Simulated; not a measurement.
What isotropic strain +0.38 % does to KNbO3

Consider KNbO3 (space group P4mm, No. 99; a = 3.975 Å, c = 4.108 Å).

Now apply this change: the cell is scaled by 1.0038 in all directions; the atoms relax in the strained cell.

Computed with DFT with r2SCAN, PAW potentials and a 500 eV plane-wave cutoff, spin-orbit coupling left out. Settings: 8×8×8 k-points, 0.05 eV Fermi–Dirac smearing.

- Space group = P4mm (No. 99) (base P4mm (No. 99))
- Energy relative to the base (free energy F) = +0.8 meV/atom
- Pressure (mean of the normal stresses, compression positive) = -1.69 GPa (base 0.00 GPa)
- Band gap = 1.98 eV (base 2.00 eV)
- Gap character = indirect, A → Γ (base indirect, A → Γ)
- Width of the top valence band = 1.43 eV (base 1.43 eV)

Final structure:

```yaml
crystal:
  lattice:
    - [3.99045, 0.00000, 0.00000]
    - [0.00000, 3.99045, 0.00000]
    - [0.00000, 0.00000, 4.12314]
  atoms:
    - { symbol: Nb, position: [0.50000, 0.50000, 0.45305] }
    - { symbol: K, position: [0.00000, 0.00000, 0.93584] }
    - { symbol: O, position: [0.50000, 0.50000, 0.89979] }
    - { symbol: O, position: [0.50000, 0.00000, 0.40866] }
    - { symbol: O, position: [0.00000, 0.50000, 0.40866] }
```

Cost of the whole job for the changed cell (relaxation, final SCF and bands): very roughly 2.4 core-minutes.

No phonon test of stability was made. This is not the structure that KNbO3 has at room temperature and ambient pressure.
